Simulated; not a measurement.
Thickness series in GaP

The parent structure is GaP in the zinc blende structure (space group F-43m, No. 216; a = 5.506 Å). Axes: x, y, z lie along the cube axes.

Free-standing slabs (2 atom(s) a layer) normal to [110] with 15 Å of vacuum; in-plane cell held at bulk.

Computed with PBE (PAW, spin-orbit coupling left out).

Base values:

| Item | Value |
|---|---|
| Band gap | 1.58 eV |

### Question
The aim is a band gap between 1.83 eV and 1.98 eV. Which of these changes reaches it?
A) 5 layers
B) 2 layers
C) 4 layers
D) 3 layers
E) 1 layer

### Answer
B, 2 layers. It gives 1.90 eV; 4 layers gives 1.30 eV; 1 layer gives zero; 5 layers gives 1.05 eV; 3 layers gives 0.51 eV. Changes not listed may reach it too

No phonon test of stability was made. The final runs are not spin-polarised. The zero or small gap of GaP can change with the level of theory.
